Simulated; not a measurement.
Starting geometry of a relaxation of a model of amorphous carbon (C$_{138}$), as a relaxation without the moments of this run left it. It is a model cell: composition and starting density were chosen by hand, and all elements were melted together.

```
C
1.0
   10.45933     0.19720     0.19920
    0.19720    11.07566     0.07119
    0.19920     0.07119    10.62408
C
138
Direct
  0.28127   0.13598   0.78128
  0.05923   0.03965   0.91847
  0.13256   0.45015   0.98342
  0.68706   0.48867   0.17067
  0.13526   0.42948   0.34505
  0.30136   0.27102   0.11642
  0.17191   0.84940   0.15823
  0.76865   0.57893   0.40872
  0.49602   0.58829   0.84539
  0.28992   0.11124   0.36599
  0.49846   0.77438   0.04956
  0.26639   0.98859   0.29705
  0.11554   0.45530   0.69544
  0.26828   0.13757   0.93019
  0.97570   0.95178   0.25081
  0.36414   0.34876   0.22700
  0.73404   0.63187   0.84126
  0.77035   0.67599   0.09416
  0.64227   0.56192   0.45077
  0.86346   0.69859   0.60569
  0.82156   0.20410   0.59090
  0.06640   0.22817   0.36077
  0.27979   0.26516   0.70862
  0.97157   0.33171   0.87190
  0.16754   0.77281   0.68952
  0.20864   0.20304   0.17452
  0.60219   0.99964   0.89568
  0.58323   0.41096   0.19403
  0.91300   0.42834   0.06906
  0.04946   0.43513   0.09766
  0.39976   0.84785   0.10281
  0.78251   0.17308   0.11245
  0.64278   0.87628   0.86016
  0.81930   0.67517   0.96357
  0.71929   0.96660   0.30106
  0.09327   0.85025   0.77453
  0.86957   0.17315   0.72232
  0.92830   0.05082   0.97648
  0.74715   0.40138   0.91224
  0.62997   0.88182   0.35541
  0.13738   0.09776   0.12684
  0.91883   0.48161   0.26765
  0.51405   0.93944   0.39205
  0.85370   0.88917   0.46507
  0.43568   0.72601   0.46322
  0.14454   0.76460   0.05436
  0.83059   0.46014   0.17733
  0.55765   0.46375   0.81650
  0.52765   0.65361   0.11518
  0.22427   0.98407   0.15981
  0.97165   0.61818   0.59471
  0.25320   0.78349   0.58620
  0.52262   0.05891   0.34147
  0.60244   0.45863   0.52434
  0.42073   0.08323   0.76974
  0.01321   0.57418   0.46955
  0.70239   0.49182   0.83367
  0.20387   0.03788   0.72238
  0.87697   0.39080   0.95513
  0.94581   0.72022   0.94484
  0.69013   0.07719   0.94005
  0.83540   0.71727   0.20632
  0.25663   0.01392   0.58868
  0.21766   0.65147   0.07055
  0.59422   0.66915   0.87146
  0.85791   0.96333   0.33979
  0.49868   0.10646   0.66708
  0.67771   0.24091   0.59031
  0.42471   0.58186   0.16581
  0.89677   0.51156   0.40372
  0.46130   0.25278   0.26670
  0.42607   0.14445   0.32412
  0.03839   0.74753   0.83829
  0.47666   0.44754   0.58077
  0.31724   0.87595   0.32268
  0.47708   0.40524   0.70860
  0.88812   0.08600   0.39097
  0.68426   0.18568   0.21858
  0.83144   0.33221   0.53225
  0.20116   0.21859   0.31129
  0.10200   0.37186   0.87791
  0.58083   0.16681   0.61342
  0.30477   0.79322   0.20577
  0.92864   0.25115   0.79086
  0.33067   0.25045   0.98413
  0.13049   0.66039   0.76397
  0.58673   0.28198   0.22723
  0.69561   0.19196   0.00114
  0.27013   0.55997   0.49362
  0.78316   0.72693   0.72549
  0.04320   0.84757   0.22961
  0.34859   0.45769   0.51462
  0.30371   0.65710   0.16736
  0.27615   0.11986   0.51295
  0.06158   0.56815   0.68973
  0.84964   0.09235   0.51813
  0.00237   0.07809   0.19752
  0.34340   0.96432   0.07375
  0.78301   0.70431   0.35550
  0.20221   0.55650   0.97365
  0.30017   0.89677   0.54397
  0.39115   0.32642   0.76552
  0.05238   0.45765   0.22667
  0.65476   0.60647   0.12493
  0.82410   0.04172   0.90538
  0.16957   0.35958   0.75088
  0.65094   0.75808   0.37468
  0.92032   0.38731   0.45908
  0.69496   0.36125   0.55193
  0.89800   0.10553   0.10070
  0.13907   0.53717   0.43611
  0.65126   0.31180   0.95107
  0.24044   0.60833   0.84735
  0.40264   0.86423   0.43671
  0.95581   0.76011   0.17737
  0.00756   0.74845   0.05285
  0.28576   0.24211   0.56064
  0.36587   0.03847   0.97261
  0.11006   0.98012   0.79642
  0.46528   0.03197   0.87969
  0.53578   0.36133   0.91303
  0.83460   0.97509   0.56484
  0.98025   0.14293   0.32199
  0.41296   0.30877   0.89848
  0.56280   0.67749   0.42838
  0.64946   0.07662   0.28417
  0.83516   0.05031   0.76878
  0.03964   0.33935   0.40909
  0.45130   0.45785   0.19469
  0.74033   0.84730   0.75751
  0.57322   0.78498   0.92673
  0.80126   0.95526   0.69617
  0.84385   0.76734   0.47522
  0.36684   0.61016   0.83688
  0.32029   0.68145   0.51844
  0.14288   0.10193   0.98518
  0.30312   0.34038   0.47654
  0.25712   0.34291   0.33789
```

All values below come from PBE, scalar-relativistic without spin-orbit coupling (plane waves to 420 eV, PAW). Sampling: one k-point at (1/4, 1/4, 1/4); Fermi-Dirac width 0.01 eV; collinear spin, started from moments on atoms (at the end a net moment of 0.0 μB, with unpaired spins of both signs, a broken-symmetry state; no other order was tried). One k-point is coarse where levels lie close to the Fermi energy, as here: forces can move by some tenths of an eV/Å on a denser mesh. The cell may change its shape at fixed volume.

Bonds are counted up to C-C 1.80 Å.

Task: What does the relaxation do?

Result: The energy falls by 0 meV/atom in 4 steps, and the largest force component goes from 0.09 to 0.029 eV/Å. Self-consistency was reached. Stress components of up to 4.7 GPa stay. Mean coordination at one set of cut-offs (metal atoms count anions alone where O, N, F or Cl are present): C 3.12 to 3.12.

The atoms hardly move: apart from the cell's own change and a common shift, displacements stay at about 0.01 Å or less along each axis.
